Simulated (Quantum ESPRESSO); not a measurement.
σxx against uniaxial strain in rock-salt MgO (space group 225): C11 (Quantum ESPRESSO, PBE)

```
MgO
1.0
    0.00000     2.12787     2.12787
    2.09595     0.00000     2.12787
    2.09595     2.12787     0.00000
Mg O
1 1
Direct
  0.00000   0.00000   0.00000
  0.50000   0.50000   0.50000
```

Method: PBE, GBRV 1.5 ultrasoft (PBE) pseudopotentials (plane waves; Quantum ESPRESSO). Settings: ecutwfc = 52 Ry; ecutrho = 260 Ry; occupations = smearing; smearing = fd; degauss = 0.000734986 Ry; potentials = {Mg: mg_pbe_v1.4.uspp.F.UPF, O: o_pbe_v1.2.uspp.F.UPF}; K_POINTS = automatic 16 16 16 0 0 0; conv_thr = 1e-10 Ry; mixing_beta = 0.4. The cell above is the first row's. The rows stretch one cube axis (x) by the strain ε and hold the other two. Stress is positive in tension. In all rows fractional positions and the k mesh are held.

```csv
ε (%),σxx (GPa)
-1.5,?
-1.0,-2.61
-0.5,-1.14
0.0,0.24
0.5,1.53
1.0,2.75
1.5,3.89
2.0,4.96
```

The 7 complete rows are fitted with a parabola, σxx against ε. Least squares gives σxx = 0.234 + 2.6790·ε - 0.1590·ε². Residuals (row less fit): -0.006, 0.005, 0.006, -0.004, -0.004, -0.005, 0.004; standard error 0.006 (degrees of freedom: 4). The slope at ε = 0, 2.6790 GPa per cent, gives C11 ≈ 100 × 2.6790 = 268 GPa, for the static lattice.

Problem. What does the fit predict for σxx at ε = -1.5, and how far is the calculated value from it?

Solution. σxx = 0.234 + 2.6790 × (-1.5) - 0.1590 × (-1.5)² = -4.142 GPa. The calculation gives -4.17 GPa, 0.028 GPa below the prediction (0.3 % of the range of σxx in the table). The row lies outside the fitted rows, so this is an extrapolation. From the scatter of the fitted rows alone, a prediction at this place has a standard error of 0.012 GPa, so the miss is 2.3 times that.

Carrying the step between the two nearest rows on in a straight line would have given -4.08, off by 0.09; series whose last step already gives the withheld value aren't shown. The reference cell has the volume at which an earlier scan in this program and functional put its minimum by a fit. The runs keep the symmetry of the cell, so they don't test it for distortions. The unstrained cell stands at a pressure of -0.24 GPa, and the constants belong to that pressure. By symmetry this strain leaves no force on the atoms; the largest in the rows is 0.000 eV/Å. Cutoffs and mesh are single choices, not tested for convergence of this quantity. Series with a scatter that would blur these digits, or in which a gap closes, are not shown. Strain series were run only where this level's volume lies within 10 % of a first guess from the measured size.
